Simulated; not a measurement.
Consider LiCl in the rock salt structure (space group Fm-3m, No. 225; a = 5.064 Å). Axes: x, y, z lie along the cube axes.

It is then changed as follows: biaxial strain −0.50 %, plane normal [001], relaxed out of plane (Cartesian); in-plane vectors clamped, the third vector and the atoms free.

Computed with an electronic-structure code, PBEsol, PAW, cutoff 420 eV, no spin-orbit coupling.

Problem. Give the band edges at the high-symmetry points of the new zone, measured from its valence-band maximum.

Solution. 
```
point  valence edge (eV)  conduction edge (eV)
-----  -----------------  --------------------
Γ                   0.00                  6.37
X                  -1.21                  7.78
P                  -1.16                  9.50
N                  -0.29                  6.57
M                  -1.21                  7.80
S                  -0.90                  7.92
S₀                 -0.90                  7.92
R                  -1.19                  9.54
G                  -1.19                  9.54
```

The gap is 6.37 eV, direct at Γ.

No phonon test of stability was made. Labels are those of the standard path for the cell's own space group.
